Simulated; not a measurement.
A periodic model of molten W16Si32: The frame is taken from the liquid, at a set temperature of 2600 K (mean kinetic temperature of the stretch 2835 K), run with the CHGNet potential and a short-range wall. The volume is set by the preparation, not predicted. It is a model cell: composition and starting density were chosen by hand, and all elements were melted together. Levels lie close to the Fermi energy in this frame, and no moments were tried. The stretch lasted under a few ps.

```yaml
crystal:
  lattice:
    - [8.97620, 0.00000, 0.00000]
    - [0.00000, 8.97620, 0.00000]
    - [0.00000, 0.00000, 8.97620]
  atoms:
    - { symbol: W, position: [0.63801, 0.20205, 0.29384] }
    - { symbol: W, position: [0.90541, 0.85598, 0.90159] }
    - { symbol: W, position: [0.98344, 0.19243, 0.33385] }
    - { symbol: W, position: [0.36975, 0.03320, 0.01149] }
    - { symbol: W, position: [0.35939, 0.98362, 0.55230] }
    - { symbol: W, position: [0.07616, 0.16244, 0.00922] }
    - { symbol: W, position: [0.85618, 0.35575, 0.02731] }
    - { symbol: W, position: [0.53708, 0.45409, 0.71413] }
    - { symbol: W, position: [0.30994, 0.63150, 0.17393] }
    - { symbol: W, position: [0.14053, 0.78775, 0.63401] }
    - { symbol: W, position: [0.29997, 0.26552, 0.82050] }
    - { symbol: W, position: [0.53428, 0.43697, 0.04924] }
    - { symbol: W, position: [0.01992, 0.14366, 0.65073] }
    - { symbol: W, position: [0.40773, 0.79470, 0.75857] }
    - { symbol: W, position: [0.63759, 0.71058, 0.26703] }
    - { symbol: W, position: [0.77484, 0.22187, 0.54302] }
    - { symbol: Si, position: [0.25335, 0.26677, 0.42116] }
    - { symbol: Si, position: [0.30700, 0.31723, 0.15609] }
    - { symbol: Si, position: [0.32743, 0.74830, 0.41565] }
    - { symbol: Si, position: [0.09603, 0.62715, 0.34461] }
    - { symbol: Si, position: [0.27299, 0.50706, 0.57486] }
    - { symbol: Si, position: [0.80422, 0.62321, 0.05713] }
    - { symbol: Si, position: [0.86579, 0.89819, 0.63529] }
    - { symbol: Si, position: [0.05085, 0.41184, 0.82654] }
    - { symbol: Si, position: [0.48094, 0.21901, 0.54880] }
    - { symbol: Si, position: [0.80153, 0.12509, 0.81120] }
    - { symbol: Si, position: [0.08912, 0.87395, 0.08354] }
    - { symbol: Si, position: [0.43469, 0.90907, 0.28078] }
    - { symbol: Si, position: [0.49495, 0.72235, 0.00238] }
    - { symbol: Si, position: [0.74568, 0.46024, 0.24801] }
    - { symbol: Si, position: [0.60314, 0.18086, 0.01009] }
    - { symbol: Si, position: [0.23110, 0.07106, 0.22257] }
    - { symbol: Si, position: [0.07685, 0.91908, 0.40434] }
    - { symbol: Si, position: [0.08358, 0.42274, 0.17636] }
    - { symbol: Si, position: [0.85233, 0.72735, 0.39818] }
    - { symbol: Si, position: [0.99663, 0.43830, 0.45858] }
    - { symbol: Si, position: [0.69771, 0.65648, 0.81502] }
    - { symbol: Si, position: [0.94081, 0.60056, 0.67192] }
    - { symbol: Si, position: [0.64530, 0.92841, 0.06821] }
    - { symbol: Si, position: [0.06552, 0.62473, 0.93810] }
    - { symbol: Si, position: [0.19082, 0.99325, 0.82456] }
    - { symbol: Si, position: [0.79573, 0.42097, 0.76058] }
    - { symbol: Si, position: [0.57641, 0.05904, 0.74720] }
    - { symbol: Si, position: [0.53799, 0.65382, 0.54178] }
    - { symbol: Si, position: [0.83573, 0.97078, 0.22264] }
    - { symbol: Si, position: [0.32559, 0.54378, 0.91069] }
    - { symbol: Si, position: [0.52181, 0.43612, 0.35044] }
    - { symbol: Si, position: [0.71951, 0.92506, 0.43936] }
```

These are PBE, scalar-relativistic without spin-orbit coupling (plane waves to 420 eV, PAW) values and carry that method's errors. Sampling: one k-point at (1/4, 1/4, 1/4); Fermi-Dirac width 0.1 eV; no spin polarisation. One k-point is coarse where levels lie close to the Fermi energy, as here: forces can move by some tenths of an eV/Å on a denser mesh.

### Question
What static pressure (without the ions' kinetic part) does the frame have on this sampling and cutoff?

### Answer
8.14 GPa

### Question
What forces act on the atoms?

### Answer

| atom | Fx | Fy | Fz |
|---|---|---|---|
| W1 | 0.87 | -1.43 | -1.34 |
| W2 | -1.35 | -0.41 | -0.73 |
| W3 | -0.46 | -0.25 | -0.42 |
| W4 | 3.43 | -1.45 | -0.67 |
| W5 | -1.05 | 1.46 | -0.84 |
| W6 | -0.59 | 0.12 | -0.53 |
| W7 | -0.50 | -1.51 | 0.51 |
| W8 | -3.03 | -1.17 | 0.25 |
| W9 | -1.55 | -0.41 | 0.15 |
| W10 | -0.36 | 0.64 | 0.78 |
| W11 | 0.74 | 0.75 | -0.05 |
| W12 | 0.56 | 0.68 | 0.30 |
| W13 | 3.48 | -1.30 | -0.76 |
| W14 | 1.35 | -0.22 | 0.07 |
| W15 | -2.89 | -1.22 | -0.48 |
| W16 | -1.54 | 1.51 | 0.30 |
| Si17 | -1.09 | -0.30 | 0.44 |
| Si18 | 1.89 | -0.02 | -1.30 |
| Si19 | -1.38 | -2.66 | 2.42 |
| Si20 | 0.22 | 2.59 | -0.16 |
| Si21 | 0.28 | -0.12 | 0.80 |
| Si22 | -0.12 | 1.61 | -0.60 |
| Si23 | 0.76 | -0.10 | 0.32 |
| Si24 | 1.48 | -3.81 | -0.69 |
| Si25 | 1.06 | 1.90 | 0.41 |
| Si26 | 1.85 | 0.15 | 2.68 |
| Si27 | 2.14 | -0.33 | 2.05 |
| Si28 | 1.55 | 2.47 | -2.16 |
| Si29 | 0.89 | 0.89 | 0.88 |
| Si30 | 1.91 | -1.07 | 1.37 |
| Si31 | 0.68 | 0.78 | -1.00 |
| Si32 | -2.54 | -0.03 | 2.97 |
| Si33 | -0.56 | 1.70 | -0.58 |
| Si34 | -0.95 | -0.35 | -0.20 |
| Si35 | 3.86 | -2.34 | 0.91 |
| Si36 | -0.96 | -2.02 | 1.35 |
| Si37 | -0.97 | 1.77 | -0.25 |
| Si38 | 0.59 | 1.86 | -1.58 |
| Si39 | -0.32 | -0.46 | -0.76 |
| Si40 | 0.46 | 2.74 | 1.47 |
| Si41 | -0.61 | -1.39 | -2.09 |
| Si42 | -0.32 | -2.27 | 0.13 |
| Si43 | -2.97 | -1.33 | -0.62 |
| Si44 | 0.94 | 0.66 | -1.04 |
| Si45 | 2.24 | 0.82 | -1.32 |
| Si46 | -0.85 | -0.82 | -2.56 |
| Si47 | -2.43 | 1.27 | 0.71 |
| Si48 | -3.85 | 2.43 | 1.46 |
(forces in eV/Å)
